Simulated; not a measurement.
Base system: BN in the zinc blende structure (space group F-43m, No. 216).

```xyz
2
Lattice="0.0000 1.8028 1.8028 1.8028 0.0000 1.8028 1.8028 1.8028 0.0000" Properties=species:S:1:pos:R:3 pbc="T T T"
N      2.7043     2.7043     2.7043
B      0.0000     0.0000     0.0000
```

Cartesian axes are those of the cell as printed.

Method: PBEsol, PAW, 420 eV (without spin-orbit coupling).

Strains are applied to the cell and any free atomic positions relax; under biaxial strain the out-of-plane vector relaxes too.

One change was made to it. Results:

The band gap falls by 0.334 eV to 3.96 eV; the electron mass goes from 0.89 mₑ along k, 0.29 mₑ across (at X) to 0.88 mₑ along k, 0.30 mₑ across (at X).

Q: What was done to the base?
A) biaxial strain +0.69 %, plane normal [001], relaxed out of plane
B) isotropic strain −4.00 %
C) uniaxial strain ε_xx = +3.43 %

A: C, uniaxial strain ε_xx = +3.43 %. For comparison, the band gap in the other runs: biaxial strain +0.69 %, plane normal [001], relaxed out of plane gives 4.11 eV; isotropic strain −4.00 % gives 4.42 eV.

Effective masses come from finite differences of ±0.01 Å⁻¹. Along k means along the line from Γ to the band edge. No phonon test of stability was made.
